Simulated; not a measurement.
TmRh2 (Fd-3m, No. 227) was calculated with PBEsol (plane waves, PAW).

Numerical settings: plane-wave cutoff 500 eV, 14×14×14 k mesh, Fermi–Dirac smearing 0.1 eV, spin-polarised start, scalar-relativistic PAW data made under PBE.

Cell (relaxed at this level):

Space group Fd-3m, origin choice 1 (No. 227); a = b = c = 7.4154 Å, α = β = γ = 90.00°

```csv
atom,site,symmetry,x,y,z
Tm,8a,-43m,0.0000,0.0000,0.0000
Rh,16d,.-3m,0.6250,0.6250,0.6250
```
(The calculation used a cell of 6 atoms; values per cell refer to that cell.)

Task: Estimate the magnetic moment (largest site, within a sphere) that the calculation returns.

Result: 
- magnetic moment (largest site, within a sphere): 1.46 μB

The run finds no gap.

Note: the magnetic order (ferromagnetic, Tm moments parallel) was assumed, not searched for or taken from measurement; the 4f shell is treated without U or exact exchange, so its levels and filling can be wrong.

Moments are spin moments.

Spin–orbit coupling is not included.

Static lattice: no zero-point or thermal effects.

It cost roughly 24 core-minutes of CPU time.

The program is a code for electronic structure.
